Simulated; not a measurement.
## Pd with two functionals, uniaxial strain ε_yy = −2.96 %

The reference is Pd in the fcc (Cu type) structure (space group Fm-3m, No. 225; a = 3.9455 Å; relaxed with 0.1 eV smearing). Axes: x, y, z lie along the cube axes.

(Cell as relaxed with PBE.)

Levels (PAW): PBE (420 eV, spin-orbit coupling left out); PBEsol (420 eV, without spin-orbit coupling).

Each level relaxes its own structure.

```csv
base,PBE,PBEsol
volume per atom,15.35 Å³,14.58 Å³
lattice parameter a,3.945 Å,3.878 Å
band gap,zero,zero
```

It is then changed as follows: the cell is compressed by 2.96 % along y with no lateral relaxation; the atoms relax in the strained cell.

```json
[
 {"quantity": "pressure (mean of the normal stresses, compression positive)", "PBE": "5.5 GPa", "PBEsol": "(withheld)"},
 {"quantity": "energy relative to the base (free energy F)", "PBE": "+9.0 meV/atom", "PBEsol": "(withheld)"}
]
```

**Question.** Given the PBE results, estimate those of PBEsol.

**Answer.** 
- pressure (mean of the normal stresses, compression positive), PBEsol: 6.7 GPa
- energy relative to the base (free energy F), PBEsol: +10 meV/atom

PBE's pressure lies 1.2 GPa below PBEsol's; PBE's energy relative to the base lies 1.4 meV/atom below PBEsol's. Neither level is exact; PBEsol is the comparison here, not a measurement.

No phonon test of stability was made. The final runs are not spin-polarised.
